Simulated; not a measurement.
One base run on a (110) slab of ZrSi2 (cut from a parent of space group no. 63; 18 atoms in the cell) and variants with one or two settings moved

```
ZrSi2
1.0
    3.76141     0.00000     0.00000
    0.00000     7.84411     0.00000
    0.00000     0.00000    24.35830
Si Zr
12 6
Cartesian
  0.94035   3.90944  10.20739
  2.82106   6.33760   6.99999
  2.82106   0.97844   9.49849
  0.94035   1.42448   7.70889
  0.94035   3.00257  13.78290
  2.82106   5.43074  10.57540
  2.82106   0.07158  13.07390
  0.94035   0.51762  11.28440
  0.94035   2.09571  17.35831
  2.82106   4.52387  14.15081
  2.82106   7.00883  16.64931
  0.94035   7.45487  14.85981
  2.82106   3.55803   8.22499
  0.94035   6.68901   8.98239
  2.82106   2.65116  11.80050
  0.94035   5.78215  12.55780
  2.82106   1.74430  15.37591
  0.94035   4.87528  16.13321
```

Base run A: PBE, PAW files, self-consistent single point.

Its settings: basis.ecutwfc = 420 eV; kpoints.mp_grid.grid = 5 3 1; hamiltonian.xc = pbe; hamiltonian.pseudopotentials = {kind: paw} (the program's default PAW files); scf.occupations.method = cold; scf.occupations.width = 0.1 eV.

The starting cell comes from a database of computed structures (which also holds hypothetical and non-ambient phases and stackings), without a prior relaxation at this level. The slab is cut from that crystal, and its faces are unrelaxed. Its lattice was rescaled in the plane by a random factor within 2.5 % of one. Spin polarisation is off, though cut faces can carry moments; the slab shows no gap. Without a gap this mesh is coarse (it stands for a supercell whose shortest in-plane vector is 19 Å).

ΔF is the free energy per atom less that of run A. A dash stands where there is no value to compare (another energy zero or no entropy term, no result, no spin, no clean gap, or a mesh too coarse for one). Total energies depend on the potentials, the functional and any Hubbard or dispersion term, so they are compared only between runs that share all of them.

Run A gave: largest force (eV/Å) 0.927; k-points 6.

Runs:
- B: vacuum of 18 angstrom (first run: 14 Å); efield.axis: default → 3; efield.dipole_correction: default → true
- C: crystal.symmetry.detect: default → false
- D: kpoints.mp_grid.shift: default → 0.5 0.5 0
- E: vacuum of 6 angstrom (first run: 14 Å)
- F: hamiltonian.dispersion: default → d4 [PBE-D4]
- G: hamiltonian.xc: pbe → blyp [BLYP]
- H: scf.eigensolver.kind: default (the program chose band_cg) → davidson
- I: scf.mixing.algorithm: default (the program chose MSR1) → msr1
- J: scf.mixing.algorithm: default (the program chose MSR1) → anderson; scf.mixing.beta: default → 0.1

What does run F change against A?

The largest force goes from 0.927 to 0.854 eV/Å.

```
run  ΔF (meV/atom)  largest force (eV/Å)  k-points
---  -------------  --------------------  --------
A             0.00                 0.927         6
B             0.00                 0.928         6
C             0.00                 0.928         8
D            -0.76                 0.822         6
E            -0.77                 0.925         6
F                –                 0.854         6
G                –                 0.978         6
H             0.00                 0.927         6
I             0.00                 0.927         6
J             0.00                 0.927         6
```

Keys are those of the program.
